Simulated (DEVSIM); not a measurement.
Device: Pd/Ta2O5/n-Si capacitor, at 300 K.

```tsv
layer (left to right)	material	thickness (nm)	Nd (cm⁻³)
1	Ta2O5	3.50	-
2	Si	17000	1.2e15
```

Metal gate on the left, work function 5.2 eV. Fixed charge at the semiconductor interface 2.7e10 cm⁻² (in units of +e); no interface traps.

Constants are typed, rounded textbook-type inputs, not results; the design itself was drawn at random and stands for no fabricated device. Values at 300 K.

```tsv
parameter	Ta2O5	Si
gap (eV)	4.4	1.124
affinity (eV)	3.3	4.05
permittivity	24	11.7
Nc (cm⁻³)	-	2.86e19
Nv (cm⁻³)	-	3.1e19
```

DEVSIM, 1D Poisson equation in equilibrium, Boltzmann statistics, complete ionisation; no quantum confinement or tunnelling. Metal contacts follow the ideal Schottky-Mott rule: no Fermi-level pinning, no interface dipoles.

The gate work function was swept, all else fixed.

| gate work function (eV) | threshold voltage (band bending 2φF) (V) | flat-band voltage (V) |
|---|---|---|
| 4.9 | -0.01 | 0.59 |
| 5.05 | 0.14 | 0.74 |
| 5.2 | 0.29 | 0.89 |
| 5.35 | 0.44 | 1.04 |
| 5.5 | 0.59 | 1.19 |

From the first row to the last the threshold voltage (band bending 2φF) goes from -0.01 to 0.59. From the first row to the last the flat-band voltage goes from 0.59 to 1.19.
